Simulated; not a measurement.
This concerns the formation energy of SiCO4 (I-4) from the elements. Reaction: C (graphite) + Si (diamond) + 2 O2 (gas) → SiCO4 (I-4). The sign is products less reactants. The value is per atom of the solid.

SiCO4 (I-4), 6 atoms in the cell; this is a structure built by hand that this text hasn't matched to a measured one, k-point mesh 12×12×12 on the run's own vectors.
```
CO4Si
1.0
    4.36841     0.00000     0.00000
    0.00000     4.36841     0.00000
   -2.18420    -2.18420     3.28983
Si C O
1 1 4
Cartesian
  0.00000   0.00000   0.00000
  0.00000   2.18420   1.64491
  0.64848   1.23125   0.86673
  3.71993   3.13716   0.86673
 -0.95296   1.53573   2.42310
  0.95296  -1.53573   2.42310
```

C (graphite, P6₃/mmc), 4 atoms in the cell, k-point mesh 18×18×6 on the run's own vectors. Conventional cell: a = b = 2.4650 Å, c = 6.7411 Å, α = β = 90.00°, γ = 120.00°.

Si (diamond, Fd-3m), 2 atoms in the cell, k-point mesh 10×10×10 on the run's own vectors. Conventional cell: a = b = c = 5.421 Å, α = β = γ = 90.00°.

An isolated O2 molecule (triplet) in a box of 11 × 11 × 13 Å.

Plane-wave PAW calculations with the program, its PAW set soft_1, cutoff 420 eV, 500 eV for r2SCAN. The structures are at rest with PBE+D3(BJ); other levels are single points on them. HSE06 runs on coarser k-point meshes, mended by the PBE difference between the two meshes. Some cells are metallic or hold partly filled levels, where a hybrid on a coarse mesh is less sure. Neutral cells; Fermi-Dirac smearing of at most 0.05 eV in the solids, energies taken to zero width. The lattices are those relaxed with PBE+D3(BJ), so at other levels the solids can be strained, which adds to the spread. A dispersion term (D3(BJ), or D4 for r2SCAN) was computed beside these levels and is taken off wherever the name lacks it. Space groups of crystals are read within 0.01 Å. Static lattices, no vibrational contributions. The structures are the rest points that the relaxations reached, not proven lowest.

Give the value at the level PBE+D3(BJ).

-1.83 eV/atom, for C (graphite) + Si (diamond) + 2 O2 (gas) → SiCO4 (I-4).

How does the value move with the functional?


```csv
Level,value (eV/atom),less PBE+D3(BJ)
PBE,-1.79,0.04
r2SCAN+D4,-1.98,-0.15
HSE06,-1.91,-0.08
```

The levels shown span 0.19 eV/atom, from r2SCAN+D4 (-1.98) to PBE (-1.79).
